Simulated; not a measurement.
A periodic model of liquid or glassy (it is in mid-quench) silicon oxide (Si24O47): The frame is taken from the quench, at a set temperature of 1440 K (mean kinetic temperature of the ramp that ends there 1701 K), run with the CHGNet potential and a short-range wall. O atoms were pushed apart under 1.9 Å during the dynamics, to hinder bonds among them. The volume is set by the preparation, not predicted. It is a model cell: composition and starting density were chosen by hand, and all elements were melted together. Formal charges leave 2 electrons over. The stretch lasted under a few ps.

```
CELL_PARAMETERS angstrom
     10.06693     0.00000     0.00000
      0.00000    10.06693     0.00000
      0.00000     0.00000    10.06693
ATOMIC_POSITIONS crystal
  Si 0.97610 0.71810 0.31209
  Si 0.16367 0.97740 0.30628
  Si 0.57281 0.22268 0.70198
  Si 0.74181 0.97063 0.76036
  Si 0.55103 0.73828 0.74563
  Si 0.28066 0.43169 0.40131
  Si 0.32216 0.66570 0.55780
  Si 0.57028 0.50999 0.82545
  Si 0.09462 0.04999 0.58964
  Si 0.92567 0.77101 0.89389
  Si 0.85747 0.97847 0.46940
  Si 0.50448 0.77677 0.07801
  Si 0.07447 0.01412 0.91043
  Si 0.74512 0.57386 0.07525
  Si 0.01137 0.47100 0.48972
  Si 0.07255 0.59207 0.72017
  Si 0.34046 0.32411 0.15087
  Si 0.03277 0.19076 0.15281
  Si 0.63306 0.13735 0.39345
  Si 0.27752 0.72411 0.30106
  Si 0.44544 0.04896 0.17937
  Si 0.28116 0.16394 0.77492
  Si 0.27713 0.46107 0.89831
  Si 0.80775 0.34584 0.29089
  O  0.95178 0.68708 0.76578
  O  0.70365 0.13148 0.78627
  O  0.19092 0.26595 0.14515
  O  0.16764 0.98447 0.45811
  O  0.80902 0.88110 0.85908
  O  0.51332 0.94181 0.09166
  O  0.23136 0.05127 0.89329
  O  0.63208 0.68008 0.13294
  O  0.44563 0.20478 0.08559
  O  0.87573 0.37529 0.44734
  O  0.92336 0.28269 0.20672
  O  0.85218 0.66198 0.99248
  O  0.67396 0.49076 0.94668
  O  0.01793 0.63912 0.45264
  O  0.41978 0.73996 0.65535
  O  0.24642 0.56251 0.30765
  O  0.20367 0.15968 0.63843
  O  0.35963 0.49817 0.53633
  O  0.77058 0.06169 0.36096
  O  0.43565 0.15452 0.74949
  O  0.13109 0.79905 0.30390
  O  0.33184 0.78413 0.44151
  O  0.13492 0.36553 0.44576
  O  0.37730 0.32988 0.31481
  O  0.65312 0.62616 0.71988
  O  0.40780 0.51415 0.79622
  O  0.66456 0.24946 0.29423
  O  0.59057 0.37670 0.73079
  O  0.96111 0.09611 0.52189
  O  0.02562 0.03763 0.23576
  O  0.27679 0.02108 0.20128
  O  0.15385 0.54130 0.85954
  O  0.47276 0.74386 0.91896
  O  0.88134 0.83557 0.38120
  O  0.16359 0.68729 0.64144
  O  0.51898 0.05863 0.32282
  O  0.59797 0.87712 0.76869
  O  0.25454 0.30820 0.84870
  O  0.75242 0.95534 0.59375
  O  0.58935 0.18912 0.53509
  O  0.38507 0.72970 0.19107
  O  0.99375 0.46545 0.66409
  O  0.05520 0.85152 0.94911
  O  0.78145 0.47381 0.20520
  O  0.05506 0.00299 0.73376
  O  0.32052 0.45720 0.05068
  O  0.00706 0.13570 0.99541
```

These are PBE, scalar-relativistic without spin-orbit coupling (plane waves to 420 eV, PAW) values and carry that method's errors. Sampling: the zone centre alone; Fermi-Dirac width 0.1 eV; no spin polarisation.

Problem. What static pressure (without the ions' kinetic part) does the frame have on this sampling and cutoff?

Solution. 0.67 GPa

Problem. List the forces that the calculation returns.

Solution. 
```csv
atom,Fx,Fy,Fz
Si1,-2.63,-0.88,-0.98
Si2,-2.33,-0.55,-3.41
Si3,2.72,-2.45,-0.82
Si4,-6.32,2.75,-4.88
Si5,-4.38,1.47,2.07
Si6,0.31,0.59,0.82
Si7,-1.58,0.01,2.25
Si8,1.28,-1.87,-2.43
Si9,1.82,1.64,0.41
Si10,-1.75,-0.58,1.66
Si11,-1.96,-0.90,-1.28
Si12,0.18,-1.78,-0.93
Si13,1.58,-0.87,-2.59
Si14,-1.13,0.55,0.15
Si15,-2.72,-0.88,1.13
Si16,-1.02,-0.90,3.81
Si17,0.38,-1.98,-1.49
Si18,3.95,-2.82,-1.68
Si19,0.99,-0.90,1.33
Si20,-0.02,-2.21,0.70
Si21,-1.75,4.24,0.21
Si22,-0.53,1.03,3.74
Si23,3.36,-2.24,-2.39
Si24,-2.14,-0.94,3.24
O25,0.19,0.13,-0.83
O26,-1.05,-0.37,-0.98
O27,-3.98,-1.29,0.68
O28,0.82,0.42,3.26
O29,4.30,-1.67,3.60
O30,0.93,-2.60,-1.13
O31,0.97,0.83,-0.77
O32,-0.85,0.93,-0.44
O33,-1.18,-0.83,2.66
O34,-0.05,1.33,-2.13
O35,0.65,-0.43,-0.72
O36,0.97,0.36,0.70
O37,-0.52,0.02,1.67
O38,-0.27,-4.27,0.86
O39,0.78,-0.17,0.52
O40,-0.14,0.15,0.40
O41,-0.08,0.36,-1.67
O42,-1.42,1.66,-1.58
O43,0.65,-1.37,1.21
O44,1.42,-0.26,-0.28
O45,1.70,2.50,-2.06
O46,0.11,-2.19,-0.23
O47,0.69,1.71,-0.25
O48,-0.88,1.38,-0.54
O49,-0.33,-3.02,1.40
O50,-0.41,0.00,2.93
O51,2.85,6.62,-2.44
O52,0.70,-0.80,0.08
O53,-1.27,-0.34,-0.90
O54,1.72,1.79,0.01
O55,2.13,-0.79,0.78
O56,-2.95,2.24,-1.11
O57,0.78,-1.16,1.00
O58,0.68,2.08,1.71
O59,5.19,0.65,-2.98
O60,-3.12,-1.70,-1.36
O61,2.35,5.87,-0.55
O62,-0.10,-0.45,-0.28
O63,1.73,-0.46,0.83
O64,-0.42,0.71,3.13
O65,1.84,1.49,-2.94
O66,1.04,-0.54,-3.61
O67,-0.20,1.79,0.54
O68,-1.22,2.96,-2.59
O69,-2.19,-1.81,3.12
O70,1.44,-0.55,2.20
O71,-0.33,-0.44,0.40
```
(forces in eV/Å)
